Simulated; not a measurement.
Base system: LiF in the rock salt structure (space group Fm-3m, No. 225; a = 4.008 Å). Axes: x, y, z lie along the cube axes.

Computed with PBEsol (PAW; 420 eV plane waves; no spin-orbit coupling).

For the base:

```
Item          Value
--------  ---------
Pressure  -0.1 kbar
```

Modification: uniaxial strain ε_zz = −2.50 %, all other strain components held at zero; the atoms relax in the strained cell.

What does the calculation give for the pressure after the change?

The pressure (mean of the normal stresses, compression positive) grows by 20.23 kbar, from -0.1 kbar to 20.2 kbar.

Predict the new valence-band top at Γ.

The valence-band top at Γ (three highest levels, from the VBM) comes out as 0.00, 0.00, -0.07 eV.

The levels and masses belong to the bands next to the band gap. No phonon test of stability was made.
